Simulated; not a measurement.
Cell of (GaAs)2/(AlAs)2 wurtzite (10-10) superlattice on GaAs (GaAs and AlAs held in this type, which need not be the stable form), with its geometry taken from a PBE run:

```xyz
16
Lattice="4.0503 0.0000 0.0000 0.0000 6.6741 0.0000 0.0000 0.0000 14.0009" Properties=species:S:1:pos:R:3 pbc="T T T"
Ga     0.0000     0.0106     0.0010
As     0.0000     2.5089    -0.0015
Ga     2.0251     3.3463     1.1720
As     2.0251     5.8451     1.1702
Ga     2.0251     0.0093     3.5064
As     2.0251     2.5080     3.5082
Ga     0.0000     3.3477     4.6774
As     0.0000     5.8459     4.6800
Al     0.0000     0.0048     7.0128
As     0.0000     2.4976     7.0181
Al     2.0251     3.3398     8.1756
As     2.0251     5.8331     8.1704
Al     2.0251     0.0027    10.5038
As     2.0251     2.4960    10.5089
Al     0.0000     3.3419    11.6666
As     0.0000     5.8347    11.6612
```

Level of theory: HSE06 (plane waves to 420 eV, PAW). Spin–orbit coupling is left out. Its k-point mesh 4×3×1, Fermi–Dirac width 0.01 eV. HSE06 ran on meshes of its own (4×3×1); its edges and gaps are taken over the mesh and over extra points off it, mostly where PBE has its edges.

### Question
Give the plane-averaged electrostatic potential energy of an electron along the normal (the smooth PAW potential), about its mean over the cell.

### Answer
```json
[
 {"z (Å)": "0.000", "V (eV)": "-0.92"},
 {"z (Å)": "0.146", "V (eV)": "-1.46"},
 {"z (Å)": "0.292", "V (eV)": "-2.32"},
 {"z (Å)": "0.438", "V (eV)": "-3.23"},
 {"z (Å)": "0.583", "V (eV)": "-3.63"},
 {"z (Å)": "0.729", "V (eV)": "-3.25"},
 {"z (Å)": "0.875", "V (eV)": "-2.33"},
 {"z (Å)": "1.021", "V (eV)": "-1.46"},
 {"z (Å)": "1.313", "V (eV)": "-0.62"},
 {"z (Å)": "1.458", "V (eV)": "-0.40"},
 {"z (Å)": "1.604", "V (eV)": "-0.08"},
 {"z (Å)": "1.750", "V (eV)": "0.54"},
 {"z (Å)": "1.896", "V (eV)": "1.52"},
 {"z (Å)": "2.042", "V (eV)": "2.63"},
 {"z (Å)": "2.188", "V (eV)": "3.42"},
 {"z (Å)": "2.333", "V (eV)": "3.68"},
 {"z (Å)": "2.479", "V (eV)": "3.46"},
 {"z (Å)": "2.625", "V (eV)": "2.71"},
 {"z (Å)": "2.771", "V (eV)": "1.61"},
 {"z (Å)": "2.917", "V (eV)": "0.61"},
 {"z (Å)": "3.063", "V (eV)": "-0.04"},
 {"z (Å)": "3.209", "V (eV)": "-0.39"},
 {"z (Å)": "3.354", "V (eV)": "-0.60"},
 {"z (Å)": "3.646", "V (eV)": "-1.41"},
 {"z (Å)": "3.792", "V (eV)": "-2.25"},
 {"z (Å)": "3.938", "V (eV)": "-3.19"},
 {"z (Å)": "4.084", "V (eV)": "-3.63"},
 {"z (Å)": "4.229", "V (eV)": "-3.29"},
 {"z (Å)": "4.375", "V (eV)": "-2.40"},
 {"z (Å)": "4.521", "V (eV)": "-1.51"},
 {"z (Å)": "4.667", "V (eV)": "-0.95"},
 {"z (Å)": "4.813", "V (eV)": "-0.64"},
 {"z (Å)": "4.959", "V (eV)": "-0.41"},
 {"z (Å)": "5.104", "V (eV)": "-0.10"},
 {"z (Å)": "5.250", "V (eV)": "0.50"},
 {"z (Å)": "5.396", "V (eV)": "1.46"},
 {"z (Å)": "5.542", "V (eV)": "2.56"},
 {"z (Å)": "5.688", "V (eV)": "3.35"},
 {"z (Å)": "5.980", "V (eV)": "3.39"},
 {"z (Å)": "6.125", "V (eV)": "2.66"},
 {"z (Å)": "6.271", "V (eV)": "1.60"},
 {"z (Å)": "6.417", "V (eV)": "0.64"},
 {"z (Å)": "6.563", "V (eV)": "0.09"},
 {"z (Å)": "6.709", "V (eV)": "-0.12"},
 {"z (Å)": "6.855", "V (eV)": "-0.23"},
 {"z (Å)": "7.000", "V (eV)": "-0.47"},
 {"z (Å)": "7.146", "V (eV)": "-1.03"},
 {"z (Å)": "7.292", "V (eV)": "-1.99"},
 {"z (Å)": "7.438", "V (eV)": "-3.03"},
 {"z (Å)": "7.584", "V (eV)": "-3.54"},
 {"z (Å)": "7.730", "V (eV)": "-3.16"},
 {"z (Å)": "7.875", "V (eV)": "-2.15"},
 {"z (Å)": "8.167", "V (eV)": "-0.54"},
 {"z (Å)": "8.313", "V (eV)": "-0.26"},
 {"z (Å)": "8.459", "V (eV)": "-0.14"},
 {"z (Å)": "8.605", "V (eV)": "0.03"},
 {"z (Å)": "8.751", "V (eV)": "0.52"},
 {"z (Å)": "8.896", "V (eV)": "1.42"},
 {"z (Å)": "9.042", "V (eV)": "2.48"},
 {"z (Å)": "9.188", "V (eV)": "3.25"},
 {"z (Å)": "9.334", "V (eV)": "3.51"},
 {"z (Å)": "9.480", "V (eV)": "3.29"},
 {"z (Å)": "9.626", "V (eV)": "2.55"},
 {"z (Å)": "9.771", "V (eV)": "1.50"},
 {"z (Å)": "9.917", "V (eV)": "0.58"},
 {"z (Å)": "10.063", "V (eV)": "0.06"},
 {"z (Å)": "10.209", "V (eV)": "-0.14"},
 {"z (Å)": "10.501", "V (eV)": "-0.51"},
 {"z (Å)": "10.647", "V (eV)": "-1.09"},
 {"z (Å)": "10.792", "V (eV)": "-2.07"},
 {"z (Å)": "10.938", "V (eV)": "-3.09"},
 {"z (Å)": "11.084", "V (eV)": "-3.54"},
 {"z (Å)": "11.230", "V (eV)": "-3.10"},
 {"z (Å)": "11.376", "V (eV)": "-2.07"},
 {"z (Å)": "11.522", "V (eV)": "-1.09"},
 {"z (Å)": "11.667", "V (eV)": "-0.50"},
 {"z (Å)": "11.813", "V (eV)": "-0.24"},
 {"z (Å)": "11.959", "V (eV)": "-0.13"},
 {"z (Å)": "12.105", "V (eV)": "0.06"},
 {"z (Å)": "12.251", "V (eV)": "0.58"},
 {"z (Å)": "12.397", "V (eV)": "1.51"},
 {"z (Å)": "12.542", "V (eV)": "2.58"},
 {"z (Å)": "12.834", "V (eV)": "3.61"},
 {"z (Å)": "12.980", "V (eV)": "3.39"},
 {"z (Å)": "13.126", "V (eV)": "2.64"},
 {"z (Å)": "13.272", "V (eV)": "1.54"},
 {"z (Å)": "13.418", "V (eV)": "0.57"},
 {"z (Å)": "13.563", "V (eV)": "-0.06"},
 {"z (Å)": "13.709", "V (eV)": "-0.39"},
 {"z (Å)": "13.855", "V (eV)": "-0.62"}
]
```
